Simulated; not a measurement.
Antifluorite Na2Te, treated with RPBE (PAW).

Numerical settings: plane-wave cutoff 520 eV, scalar-relativistic PAW data made under PBE.

Computed at the level's own relaxed cell.

### Question
Estimate the volume per atom and lattice constant a that the calculation returns.

### Answer

volume per atom: 34.55 Å³/atom
lattice constant a: 7.456 Å

Note: the volume lies 7 % above that of the published cell.

Spin–orbit coupling is not included.

Cost on a shared machine: about 80 core-seconds (a rough figure).
